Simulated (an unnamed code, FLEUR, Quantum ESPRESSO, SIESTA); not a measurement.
# Code comparison for CaZrN₂ (R-3m, 4 atoms in the cell)

Self-consistent single point.

```
CaZrN2
1.0
    1.66753     0.96275     5.64201
   -1.66753     0.96275     5.64201
    0.00000    -1.92550     5.64201
Ca Zr N
1 1 2
Direct
  0.00000   0.00000   0.00000
  0.50000   0.50000   0.50000
  0.23812   0.23812   0.23812
  0.76188   0.76188   0.76188
```

Shared settings, as the unnamed code writes them: kpoints.mp_grid.grid = 8 8 8; scf.occupations.method = fermi_dirac; scf.occupations.width = 0.0037 Ry. Potentials and cutoffs stand in the table.

```json
[
 {"code": "FLEUR", "model": "PBEsol+U, all-electron FLAPW (FLEUR), scalar-relativistic valence", "pressure (GPa)": "–", "largest force (eV/Å)": "0.307", "gap on the mesh (eV)": "0.876", "cutoff": "Kmax 4.2 1/bohr"},
 {"code": "Quantum ESPRESSO", "model": "PBEsol+U, GBRV 1.5 ultrasoft (PBESOL) pseudopotentials", "pressure (GPa)": "-4.79", "largest force (eV/Å)": "0.009", "gap on the mesh (eV)": "0.856", "cutoff": "40 Ry"},
 {"code": "SIESTA", "model": "GGA PBEsol+U, numerical atomic orbitals DZP, PseudoDojo PBEsol standard norm-conserving potentials (rewritten from UPF to PSML)", "pressure (GPa)": "7.09", "largest force (eV/Å)": "0.566", "gap on the mesh (eV)": "2.048", "cutoff": "grid 300 Ry"},
 {"code": "unnamed code", "model": "PBEsol+U, PAW files made with PBE", "pressure (GPa)": "-2.89", "largest force (eV/Å)": "0.052", "gap on the mesh (eV)": "1.195", "cutoff": "default"}
]
```

Hubbard term: U = 6 eV on Zr 4d, with atomic projectors in Quantum ESPRESSO and ortho-atomic ones in the unnamed code.

A dash marks a value that a program does not give, or that is left out as unsure.

Gaps are read on the mesh.

On the unnamed code's run: spin polarisation is off. The U value is a test value.

The spread over the programs that give each value: pressure within 11.88 GPa; largest force within 0.557 eV/Å; gap on the mesh within 1.192 eV.

SIESTA uses small atom-centred bases, whose incompleteness enters pressures, forces and empty levels differently from a plane-wave cutoff. FLEUR treats all electrons, but the usual bases taken here (sphere radii, linearisation, local orbitals, empty states) were not tested for convergence, so the values are no reference for the others. The unnamed code's pressure is given at a fixed set of plane waves, as the other plane-wave codes print theirs; with its correction for the finite basis it is -2.70 GPa. The same U acts on different projectors in each program, which moves gaps, moments and pressures. In the pressure, SIESTA (by 10.93) lies more than 1 GPa from the median of the plane-wave programs. In the force vectors, FLEUR (by 0.285) and SIESTA (by 0.544) lie more than 0.08 eV/Å from the median of the plane-wave programs.

The starting cell comes from a database of computed structures (which also holds hypothetical and non-ambient phases and stackings), without a prior relaxation at this level. Its lattice was rescaled by a random factor within 2.5 % of one.

Keys are those of the unnamed code.
